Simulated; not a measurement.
The reference is PtS2 in the CdI2 type structure (space group P-3m1, No. 164; a = 3.5836 Å, c = 4.6568 Å; layered, stacked along the Cartesian z axis). Axes: x lies along a and z along c of the hexagonal cell.

Level of theory: PBE-D3(BJ), PAW, 420 eV (scalar-relativistic without spin-orbit coupling).

Before the change:

```
Item        Value
--------  -------
Pressure  0.0 GPa
```

Perturbation: the cell is stretched by 1.00 % along z with no lateral relaxation, atoms relaxed at fixed cell.

Question: What does the calculation give for the pressure after the change?

Answer: The pressure (mean of the normal stresses, compression positive) goes from zero to -0.3 GPa.

Question: What happens to the largest internal atomic displacement?

Answer: The largest internal atomic displacement is 0.010 Å.

The cells carry an imposed strain or load. Stability against distortions was not tested. The final runs are not spin-polarised.
